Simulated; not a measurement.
A geometry from early in the relaxation of the (100) surface of rock-salt TiC, Zr on half the Ti sites of the top plane, c(2x2) (bottom of the slab: a bare face, its two planes held).

```
CELL_PARAMETERS angstrom
      3.06391     3.06391     0.00000
     -3.06391     3.06391     0.00000
      0.00000     0.00000    27.00000
ATOMIC_POSITIONS crystal
  C  0.00000 0.00000 0.29856
  C  0.50000 0.50000 0.29856
  Ti 0.50000 0.00000 0.29856
  Ti 0.00000 0.50000 0.29856
  C  0.50000 0.00000 0.37880
  C  0.00000 0.50000 0.37880
  Ti 0.00000 0.00000 0.37880
  Ti 0.50000 0.50000 0.37880
  C  0.00000 0.00000 0.45890
  C  0.50000 0.50000 0.45849
  Ti 0.50000 0.00000 0.45912
  Ti 0.00000 0.50000 0.45912
  C  0.50000 0.00000 0.53942
  C  0.00000 0.50000 0.53942
  Ti 0.00000 0.00000 0.53951
  Ti 0.50000 0.50000 0.53845
  C  0.00000 0.00000 0.62043
  C  0.50000 0.50000 0.61810
  Ti 0.50000 0.00000 0.61925
  Ti 0.00000 0.50000 0.61925
  C  0.50000 0.00000 0.70259
  C  0.00000 0.50000 0.70259
  Zr 0.00000 0.00000 0.70378
  Ti 0.50000 0.50000 0.69530
```

Model: 24-atom slab, 10.9 Å thick at the start with caps and adatoms (thin: gaps and levels are the slab's own), 9x9x1 mesh, Fermi-Dirac 0.1 eV, dipole correction, one frame; symmetry of the start imposed; no spin, no spin-orbit, no U.

### Question
Which of the free atoms feel forces over three tenths of the largest in PBE, and what are they? Held atoms (counted from 1): 1, 2, 3, 4, 5, 6, 7, 8.

### Answer


| atom | Fx (eV/Å) | Fy | Fz |
|---|---|---|---|
| C18 | 0.00 | 0.00 | 0.78 |
| Ti19 | 0.00 | 0.00 | -0.41 |
| Ti20 | 0.00 | 0.00 | -0.41 |
| C17 | 0.00 | 0.00 | -0.28 |
